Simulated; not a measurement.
Terminations of the (100) surface of silicon, measured from the surface '2 pairs of surface atoms bonded, H on every dangling bond'. Atoms come from or go to: B: alpha boron, C: graphite, Cl: ½ Cl2(g), F: ½ F2(g), Ge: germanium, H: ½ H2(g), P: black phosphorus, Si: silicon. ΔE is the energy of forming the row's surface from that one (negative: more stable at these reservoirs); the vacuum level's shift is aligned on the shared bottom. No zero-point or thermal terms. These are constructed structures in small cells; real faces may alloy, dewet or reconstruct in larger ones, and not all known structures of the face are among them. Slabs of 40 Si atoms a 2x2 cell before any substitution, Fermi-Dirac smearing of 0.025 eV. Bottom of the slabs: built like the top, H on every dangling bond, free. Relaxed from the named starts with such symmetry as they have, on meshes of like density; energies extrapolated to zero smearing; spin only where a row says so; no spin-orbit coupling, no U. Brackets mark spin-polarised runs, whose order is one that fits the cell. Where a second, spin-polarised start was run, the lower counts. A dash marks a value that is undefined for that row (no clear gap, or no work function of a gapped slab) or was not read reliably on its mesh.

Computed with PBE (plane waves to 420 eV, PAW).

| surface | atoms added per 1x1 | ΔE per 1x1 (eV) | slab gap (eV) | shift of the vacuum level (eV) |
|---|---|---|---|---|
| 2 pairs of surface atoms bonded, Cl on 3 of 4 dangling bonds, none on a paired Si at depth 0.0 Å [spin, 1.0 μB a cell] | +0.75 Cl, -1 H | -0.88 | 0.40 | 0.94 |
| 2 pairs of surface atoms bonded, Ge on all atoms bonded under the surface atoms, no caps | +1 Ge, -1 H, -1 Si | 1.00 | 0.46 | 0.40 |
| 2 pairs of surface atoms bonded, H on all but both atoms of one pair (paired Si at depth 0.0 Å) [spin start, no net moment] | -0.5 H | 0.48 | 0.67 | 0.16 |
| 2 pairs of surface atoms bonded, C on one of 4 atoms under the surface, no caps | +0.25 C, -1 H, -0.25 Si | ___ | 0.34 | 0.28 |
| 2 pairs of surface atoms bonded, Ge on the surface atoms and those under them, H on every dangling bond | +2 Ge, -2 Si | ___ | 0.73 | -0.05 |
| 2 pairs of surface atoms bonded, H on 3 of 4 dangling bonds, none on a paired Si at depth 0.0 Å [spin, 1.0 μB a cell] | -0.25 H | 0.28 | 0.41 | 0.04 |
| 2 pairs of surface atoms bonded, P on one of 4 surface atoms (three bonds, no cap there), H on every dangling bond elsewhere | -0.25 H, +0.25 P, -0.25 Si | ___ | 1.04 | 0.22 |
| 2 pairs of surface atoms bonded, B on one of 4 surface atoms (three bonds, no cap there), Cl on every dangling bond elsewhere (2 B–Si bonds formed) | +0.25 B, +0.75 Cl, -1 H, -0.25 Si | -0.77 | 0.43 | 0.96 |
| 2 pairs of surface atoms bonded, Ge on one of 4 surface atoms, Cl on every dangling bond | +1 Cl, +0.25 Ge, -1 H, -0.25 Si | ___ | 0.93 | 1.21 |
| 2 pairs of surface atoms bonded, F on every dangling bond | +1 F, -1 H | ___ | 0.91 | 1.65 |
| unpaired: 0 pairs of surface atoms bonded, H on every dangling bond (like top atoms buckled by 1.2 Å) | +1 H | 0.07 | 1.03 | -0.01 |
| 2 pairs of surface atoms bonded, Cl on both atoms of one pair (paired Si at depth 0.0 Å) alone | +0.5 Cl, -1 H | -0.30 | 0.66 | 0.81 |

Q: Fill in the missing entries.

A: 
- 2 pairs of surface atoms bonded, C on one of 4 atoms under the surface, no caps, ΔE per 1x1 (eV): 1.28
- 2 pairs of surface atoms bonded, Ge on the surface atoms and those under them, H on every dangling bond, ΔE per 1x1 (eV): 0.19
- 2 pairs of surface atoms bonded, P on one of 4 surface atoms (three bonds, no cap there), H on every dangling bond elsewhere, ΔE per 1x1 (eV): -0.05
- 2 pairs of surface atoms bonded, Ge on one of 4 surface atoms, Cl on every dangling bond, ΔE per 1x1 (eV): -1.46
- 2 pairs of surface atoms bonded, F on every dangling bond, ΔE per 1x1 (eV): -3.58
